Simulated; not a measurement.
A set of related cells and their size of the site moment on Fe.

Cell A: a slab of Ta (bcc, Im-3m) cut along (110), 16 atoms, rectangular cell of 3.32 × 4.70 Å (15.6 Å²), symmetry Cmm2 within 0.02 Å, 15.9 Å thick under 16 Å of vacuum, in-plane vectors held at the crystal's; planes from bottom to top: Ta2 × 7 | Fe2, its two faces unlike (dipole correction applied); added, foreign or displaced atoms, above the top plane: two times Fe bound to 2 Ta at 2.51 Å; spin state with PBE: parallel moments, net moment 4.3 μB a cell, k-point mesh 14×10×1.
```
CELL_PARAMETERS angstrom
      3.32027     0.00000     0.00000
      0.00000     4.69557     0.00000
      0.00000     0.00000    32.12930
ATOMIC_POSITIONS crystal
  Ta 0.00000 0.00000 0.25237
  Ta 0.50000 0.50000 0.25237
  Ta 0.50000 0.00000 0.32226
  Ta 0.00000 0.50000 0.32226
  Ta 0.00000 0.00000 0.39531
  Ta 0.50000 0.50000 0.39531
  Ta 0.50000 0.00000 0.46840
  Ta 0.00000 0.50000 0.46840
  Ta 0.00000 0.00000 0.54158
  Ta 0.50000 0.50000 0.54158
  Ta 0.50000 0.00000 0.61420
  Ta 0.00000 0.50000 0.61420
  Ta 0.00000 0.00000 0.68789
  Ta 0.50000 0.50000 0.68789
  Fe 0.50000 0.00000 0.74650
  Fe 0.00000 0.50000 0.74650
```

Cell B: a slab of composition Ta14Fe2 built on Ta (bcc, Im-3m) (110), with 13 atoms on that crystal's sites, 16 atoms, rectangular cell of 3.32 × 4.70 Å (15.6 Å²), symmetry Pmm2 within 0.02 Å, 15.7 Å thick under 16 Å of vacuum, in-plane vectors held at the crystal's; planes from bottom to top: Ta2 × 6 | TaFe × 2, its two faces unlike (dipole correction applied); foreign atoms: Fe bound to 4 Ta at 2.46–2.70 Å; Fe bound to 2 Ta at 2.49 Å; spin state with PBE: parallel moments, net moment 1.8 μB a cell, k-point mesh 14×10×1.
```yaml
crystal:
  lattice:
    - [3.32027, 0.00000, 0.00000]
    - [0.00000, 4.69557, 0.00000]
    - [0.00000, 0.00000, 32.12930]
  atoms:
    - { symbol: Ta, position: [0.00000, 0.00000, 0.25394] }
    - { symbol: Ta, position: [0.50000, 0.50000, 0.25391] }
    - { symbol: Ta, position: [0.50000, 0.00000, 0.32384] }
    - { symbol: Ta, position: [0.00000, 0.50000, 0.32378] }
    - { symbol: Ta, position: [0.00000, 0.00000, 0.39684] }
    - { symbol: Ta, position: [0.50000, 0.50000, 0.39693] }
    - { symbol: Ta, position: [0.50000, 0.00000, 0.46977] }
    - { symbol: Ta, position: [0.00000, 0.50000, 0.47023] }
    - { symbol: Ta, position: [0.00000, 0.00000, 0.54337] }
    - { symbol: Ta, position: [0.50000, 0.50000, 0.54298] }
    - { symbol: Ta, position: [0.50000, 0.00000, 0.61723] }
    - { symbol: Ta, position: [0.00000, 0.50000, 0.61391] }
    - { symbol: Fe, position: [0.00000, 0.00000, 0.68342] }
    - { symbol: Ta, position: [0.50000, 0.50000, 0.68451] }
    - { symbol: Ta, position: [0.50000, 0.00000, 0.73995] }
    - { symbol: Fe, position: [0.00000, 0.50000, 0.74239] }
```

Cell C: a stack of composition Fe2W14 built on W (bcc, Im-3m) (110), with 14 atoms on that crystal's sites, 16 atoms, rectangular cell of 3.18 × 4.50 Å (14.3 Å²), symmetry Cmm2 within 0.02 Å, 15.4 Å thick under 16 Å of vacuum, in-plane vectors held at the crystal's, which may strain the added film; planes from bottom to top: W2 × 7 | Fe2, its two faces unlike (dipole correction applied); spin state with PBE: parallel moments, net moment 4.7 μB a cell, k-point mesh 15×10×1.
```
FeW7
1.0
    3.18370     0.00000     0.00000
    0.00000     4.50244     0.00000
    0.00000     0.00000    31.46587
W Fe
14 2
Cartesian
  0.00000   0.00000   8.06934
  1.59185   2.25122   8.06934
  1.59185   0.00000  10.23924
  0.00000   2.25122  10.23924
  0.00000   0.00000  12.49788
  1.59185   2.25122  12.49788
  1.59185   0.00000  14.74957
  0.00000   2.25122  14.74957
  0.00000   0.00000  16.99952
  1.59185   2.25122  16.99952
  1.59185   0.00000  19.24491
  0.00000   2.25122  19.24491
  0.00000   0.00000  21.50349
  1.59185   2.25122  21.50349
  1.59185   0.00000  23.43750
  0.00000   2.25122  23.43750
```

Cell D: a slab of W (bcc, Im-3m) cut along (110), 16 atoms, rectangular cell of 3.18 × 4.50 Å (14.3 Å²), symmetry Pmm2 within 0.02 Å, 15.4 Å thick under 16 Å of vacuum, in-plane vectors held at the crystal's; planes from bottom to top: W2 × 6 | FeW × 2, its two faces unlike (dipole correction applied); added, foreign or displaced atoms, within the planes: Fe bound to 10 W at 2.49–3.06 Å; Fe bound to 6 W at 2.51–2.76 Å; spin state with PBE: moments up on 1 and down on 1 atoms, net moment 0.1 μB a cell, k-point mesh 15×10×1.
```
CELL_PARAMETERS angstrom
      3.18370     0.00000     0.00000
      0.00000     4.50244     0.00000
      0.00000     0.00000    31.46587
ATOMIC_POSITIONS crystal
  W  0.00000 0.00000 0.25726
  W  0.50000 0.50000 0.25730
  W  0.50000 0.00000 0.32628
  W  0.00000 0.50000 0.32621
  W  0.00000 0.00000 0.39800
  W  0.50000 0.50000 0.39810
  W  0.50000 0.00000 0.46965
  W  0.00000 0.50000 0.46952
  W  0.00000 0.00000 0.54112
  W  0.50000 0.50000 0.54110
  W  0.50000 0.00000 0.61197
  W  0.00000 0.50000 0.61261
  Fe 0.00000 0.00000 0.67857
  W  0.50000 0.50000 0.68364
  W  0.50000 0.00000 0.73933
  Fe 0.00000 0.50000 0.74516
```
Directions of the spins with PBE, in the order of the atoms (0 for none): 0 0 0 0 0 0 0 0 0 0 0 0 + 0 0 -.

Computed with an electronic-structure code (plane waves, PAW), the program's default PAW set, cutoff 420 eV, 500 eV for r2SCAN. The structures are at rest with PBE, within the held lattices; other levels are single points on them. Neutral cells; Fermi-Dirac smearing of at most 0.10 eV in the solids, energies taken to zero width. The lattices are those relaxed with PBE or held as stated, so at other levels the solids can be strained, which adds to the spread. No structure search was made; lower ones may exist. Spin-orbit coupling is left out. Spin states are those reached from the starting moments, not proven ground states. Values are for these cell sizes. A dispersion term ran beside these levels; it doesn't touch the electrons. Spin density integrated in a sphere around each atom; mean over the atoms, with the range where they differ.

Values (μB):

```
cell                  PBE               r2SCAN
----  -------------------  -------------------
A                    2.36                 2.79
B     1.26 (0.80 to 1.73)  2.16 (1.90 to 2.42)
C                    2.44                 2.91
D     2.01 (1.90 to 2.13)  2.61 (2.48 to 2.74)
```

With PBE the value is lowest for B and highest for C. With r2SCAN the value is lowest for B and highest for C.

The program is a code for electronic structure.
